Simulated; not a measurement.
# AlAs: response to strain

Start from AlAs in the zinc blende structure (space group F-43m, No. 216).

```
AlAs
1.0
    0.00000     2.83713     2.83713
    2.83713     0.00000     2.83713
    2.83713     2.83713     0.00000
As Al
1 1
Direct
  0.75000   0.75000   0.75000
  0.00000   0.00000   0.00000
```

Strains are applied to the cell and any free atomic positions relax.

Computed with plane-wave PAW DFT at the PBEsol level (unnamed code 420 eV), without spin-orbit coupling, earlier PAW set.

Notes on the quantities. energy relative to the base: free energy F.

```tsv
isotropic strain (%)	energy relative to the base (meV/atom)
-5.69	181.2
-3.88	79.4
-2.97	?
0	0.0
1.4	8.6
```

**Question.** Fit ΔE = Aε² + Bε³ (ε in %) to the rows shown and predict the withheld row.

**Answer.** Least squares on the printed values gives A = 4.59 and B = -0.18 meV/atom (largest residual 0.1 meV/atom); this predicts 45.1 meV/atom, and the run gives 45.2 meV/atom, in agreement.

No phonon test of stability was made.
